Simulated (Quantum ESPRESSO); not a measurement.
Worked example: relaxation of the atoms of Li2O (antifluorite with the O atom displaced, which lowers the symmetry from Fm-3m to I4mm; 3 atoms in the cell) in Quantum ESPRESSO.

Method: LDA (PZ), GBRV 1.5 ultrasoft (LDA) pseudopotentials (plane waves; Quantum ESPRESSO).

Input:

```fortran
&CONTROL
   calculation = 'relax',
   outdir = './tmp',
   pseudo_dir = './',
   forc_conv_thr = 1.9e-03,
/
&SYSTEM
   ibrav = 7,
   A = 3.2504991624,
   C = 4.5969000000,
   nat = 3,
   ntyp = 2,
   ecutwfc = 40,
   ecutrho = 200,
   occupations = 'smearing',
   smearing = 'fd',
   degauss = 0.00147,
/
&ELECTRONS
   conv_thr = 1.0d-9,
   mixing_beta = 0.4,
/
&IONS
/
ATOMIC_SPECIES
Li     6.9400  li_lda_v1.4.uspp.F.UPF
O     15.9990  o_lda_v1.2.uspp.F.UPF
ATOMIC_POSITIONS {alat}
Li    0.0000000000   -0.5000000000    0.3535533906
Li    0.0000000000   -1.5000000000    1.0606601718
O     0.0326310000   -0.0326310000    0.0000000000
K_POINTS {automatic}
9 9 9  0 0 0
```

The program printed (abridged):

```
     Self-consistent Calculation

     iteration #  1     ecut=    40.00 Ry     beta= 0.40

     Threshold (ethr) on eigenvalues was too large:
     Diagonalizing with lowered threshold

     total energy              =     -61.17395442 Ry
     estimated scf accuracy    <       0.09595263 Ry

     iteration #  2     ecut=    40.00 Ry     beta= 0.40

     total energy              =     -61.15559595 Ry
     estimated scf accuracy    <       0.02944469 Ry

     iteration #  3     ecut=    40.00 Ry     beta= 0.40

     total energy              =     -61.15873970 Ry
     estimated scf accuracy    <       0.00018570 Ry

   [... 5 blocks of this kind left out ...]

     iteration #  9     ecut=    40.00 Ry     beta= 0.40

     total energy              =     -61.15900021 Ry
     estimated scf accuracy    <          6.6E-09 Ry

     iteration # 10     ecut=    40.00 Ry     beta= 0.40
     End of self-consistent calculation

     Number of k-points >= 100: set verbosity='high' to print the bands.

     the Fermi energy is     3.0479 ev

!    total energy              =     -61.15900021 Ry
     estimated scf accuracy    <          6.1E-10 Ry
     smearing contrib. (-TS)   =      -0.00000000 Ry
     internal energy E=F+TS    =     -61.15900021 Ry

     convergence has been achieved in  10 iterations

     Forces acting on atoms (cartesian axes, Ry/au):

     atom    1 type  1   force =     0.01007423   -0.01007423    0.00000000
     atom    2 type  1   force =     0.01007423   -0.01007423    0.00000000
     atom    3 type  2   force =    -0.02014847    0.02014847    0.00000000

     Total force =     0.034898     Total SCF correction =     0.000003

     BFGS Geometry Optimization
   [... lines left out ...]
     the Fermi energy is     3.1523 ev
!    total energy              =     -61.16306154 Ry
     Total force =     0.000005     Total SCF correction =     0.000004
     bfgs converged in   6 scf cycles and   5 bfgs steps
   [... lines left out ...]

     End of BFGS Geometry Optimization

     Final energy             =     -61.1630615445 Ry

     File ./tmp/pwscf.bfgs deleted, as requested
Begin final coordinates

ATOMIC_POSITIONS (alat)
Li               0.0108787155       -0.5108787155        0.3535533906
Li               0.0108787155       -1.5108787155        1.0606601718
O                0.0108735689       -0.0108735689       -0.0000000000
End final coordinates

   JOB DONE.
```

The run converged.  The full log also holds: “WARNING: bfgs curvature condition failed, Theta= 0.939”. The full log also holds: “SCF correction compared to forces is large: reduce conv_thr to get better values”.

Summary of the result:
| Property | Result |
|---|---|
| Free energy E − TS | -832.1658 eV |
| Top of the valence band (on the code's own zero) | 2.51 eV |
| Gap on the k-point mesh | 4.95 eV |
| Relaxation steps | 5 |

The starting cell has typed, rounded lattice constants, without a prior relaxation at this level. Its lattice was rescaled by up to half a per cent. For this run, on top of that: one atom moved by 0.15 angstrom. The relaxation, at fixed cell, brings the atoms back to the ideal antifluorite arrangement, shifted as a whole.

Cost on one core of a shared machine: roughly 40 s.
